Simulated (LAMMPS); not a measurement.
Impacts of Si atoms on a fresh (001) slab of C (diamond structure) at 300 K, 7° from the normal (azimuth 22°), up to 40 at each energy; slab depth and time followed grow with the energy.

All values are model results, not measurements: classical MD, pair style tersoff/zbl, file SiC.tersoff.zbl, run in LAMMPS.

```csv
energy (eV),mean depth of stopped ions (Å)
100,0.387
200,1.89
300,3.14
750,7.57
1000,11.5
```

Task: Fit a power law, ln y = a + b ln x, to these rows (x is the first column, y the second) and predict the run at x = 500.

Result: Least squares gives a = -6.9500 and b = 1.375. At x = 500 the fit predicts 4.92 Å. The run itself gave 5.5 ± 0.3 Å, so the fit is 10 % low.

Caution: the (001) face starts bulk-cut, without dimer rows.

Caution: depths under zero lie above the old surface, the extra atoms can include the ion, and sites are counted after a short relaxation.

Caution: no electronic stopping, which lengthens ranges.
